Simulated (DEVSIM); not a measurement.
Device: Mo/ZrO2/SiO2/n-Si capacitor, at 250 K.

| layer (left to right) | material | thickness (nm) | Nd (cm⁻³) |
|---|---|---|---|
| 1 | ZrO2 | 14.0 | - |
| 2 | SiO2 | 0.580 | - |
| 3 | Si | 4900 | 7e14 |

Metal gate on the left, work function 4.6 eV. Fixed charge at the semiconductor interface 0 cm⁻² (in units of +e); no interface traps.

The device is made up for the run: typed textbook-type constants, with dimensions and the other settings drawn at random. Values at 300 K; Nc and Nv go as T^1.5, mobilities as T to minus their exponent, the gap by Varshni's rule with the affinity fixed.

| parameter | ZrO2 | SiO2 | Si |
|---|---|---|---|
| gap (eV) | 5.7 | 9 | 1.124 |
| affinity (eV) | 2.6 | 0.9 | 4.05 |
| permittivity | 25 | 3.9 | 11.7 |
| Nc (cm⁻³) | - | - | 2.86e19 |
| Nv (cm⁻³) | - | - | 3.1e19 |
| Varshni α (eV/K) | - | - | 0.000473 |
| Varshni β (K) | - | - | 636 |

Simulated with DEVSIM: 1D Poisson equation in equilibrium, Boltzmann statistics, complete ionisation; no quantum confinement or tunnelling. Metal contacts follow the ideal Schottky-Mott rule: no Fermi-level pinning, no interface dipoles.

Task: Tabulate band edges, carrier densities and field at -0.2 V on the gate.

Result: Energies count from the Fermi level of the right contact; mesh points crowd at the junctions.

```json
[
 {"x (μm)": "0.000", "Ec (eV)": "2.200", "Ev (eV)": "-3.500", "n (cm⁻³)": "< 1e2", "p (cm⁻³)": "< 1e2", "field (V/cm)": "-4900"},
 {"x (μm)": "0.001512", "Ec (eV)": "2.199", "Ev (eV)": "-3.501", "n (cm⁻³)": "< 1e2", "p (cm⁻³)": "< 1e2", "field (V/cm)": "-4900"},
 {"x (μm)": "0.004831", "Ec (eV)": "2.198", "Ev (eV)": "-3.502", "n (cm⁻³)": "< 1e2", "p (cm⁻³)": "< 1e2", "field (V/cm)": "-4900"},
 {"x (μm)": "0.009895", "Ec (eV)": "2.195", "Ev (eV)": "-3.505", "n (cm⁻³)": "< 1e2", "p (cm⁻³)": "< 1e2", "field (V/cm)": "-4900"},
 {"x (μm)": "0.01340", "Ec (eV)": "2.193", "Ev (eV)": "-3.506", "n (cm⁻³)": "< 1e2", "p (cm⁻³)": "< 1e2", "field (V/cm)": "-4900"},
 {"x (μm)": "0.01429", "Ec (eV)": "3.892", "Ev (eV)": "-5.108", "n (cm⁻³)": "< 1e2", "p (cm⁻³)": "< 1e2", "field (V/cm)": "-31000"},
 {"x (μm)": "0.01510", "Ec (eV)": "0.741", "Ev (eV)": "-0.395", "n (cm⁻³)": "25000", "p (cm⁻³)": "2.5e11", "field (V/cm)": "-10000"},
 {"x (μm)": "0.01912", "Ec (eV)": "0.737", "Ev (eV)": "-0.399", "n (cm⁻³)": "31000", "p (cm⁻³)": "2.1e11", "field (V/cm)": "-10000"},
 {"x (μm)": "0.02719", "Ec (eV)": "0.728", "Ev (eV)": "-0.408", "n (cm⁻³)": "45000", "p (cm⁻³)": "1.4e11", "field (V/cm)": "-10000"},
 {"x (μm)": "0.04780", "Ec (eV)": "0.708", "Ev (eV)": "-0.429", "n (cm⁻³)": "120000", "p (cm⁻³)": "5.4e10", "field (V/cm)": "-10000"},
 {"x (μm)": "0.09639", "Ec (eV)": "0.660", "Ev (eV)": "-0.476", "n (cm⁻³)": "1100000", "p (cm⁻³)": "6.0e9", "field (V/cm)": "-9500"},
 {"x (μm)": "0.2851", "Ec (eV)": "0.500", "Ev (eV)": "-0.636", "n (cm⁻³)": "1.8e9", "p (cm⁻³)": "3600000", "field (V/cm)": "-7400"},
 {"x (μm)": "0.6915", "Ec (eV)": "0.287", "Ev (eV)": "-0.849", "n (cm⁻³)": "3.6e13", "p (cm⁻³)": "180", "field (V/cm)": "-3100"},
 {"x (μm)": "1.650", "Ec (eV)": "0.223", "Ev (eV)": "-0.913", "n (cm⁻³)": "7.0e14", "p (cm⁻³)": "< 1e2", "field (V/cm)": "≈ 0"},
 {"x (μm)": "3.791", "Ec (eV)": "0.223", "Ev (eV)": "-0.913", "n (cm⁻³)": "7.0e14", "p (cm⁻³)": "< 1e2", "field (V/cm)": "≈ 0"},
 {"x (μm)": "4.465", "Ec (eV)": "0.223", "Ev (eV)": "-0.913", "n (cm⁻³)": "7.0e14", "p (cm⁻³)": "< 1e2", "field (V/cm)": "≈ 0"},
 {"x (μm)": "4.729", "Ec (eV)": "0.223", "Ev (eV)": "-0.913", "n (cm⁻³)": "7.0e14", "p (cm⁻³)": "< 1e2", "field (V/cm)": "≈ 0"},
 {"x (μm)": "4.841", "Ec (eV)": "0.223", "Ev (eV)": "-0.913", "n (cm⁻³)": "7.0e14", "p (cm⁻³)": "< 1e2", "field (V/cm)": "≈ 0"},
 {"x (μm)": "4.893", "Ec (eV)": "0.223", "Ev (eV)": "-0.913", "n (cm⁻³)": "7.0e14", "p (cm⁻³)": "< 1e2", "field (V/cm)": "≈ 0"},
 {"x (μm)": "4.906", "Ec (eV)": "0.223", "Ev (eV)": "-0.913", "n (cm⁻³)": "7.0e14", "p (cm⁻³)": "< 1e2", "field (V/cm)": "≈ 0"},
 {"x (μm)": "4.912", "Ec (eV)": "0.223", "Ev (eV)": "-0.913", "n (cm⁻³)": "7.0e14", "p (cm⁻³)": "< 1e2", "field (V/cm)": "≈ 0"},
 {"x (μm)": "4.915", "Ec (eV)": "0.223", "Ev (eV)": "-0.913", "n (cm⁻³)": "7.0e14", "p (cm⁻³)": "< 1e2", "field (V/cm)": "≈ 0"}
]
```
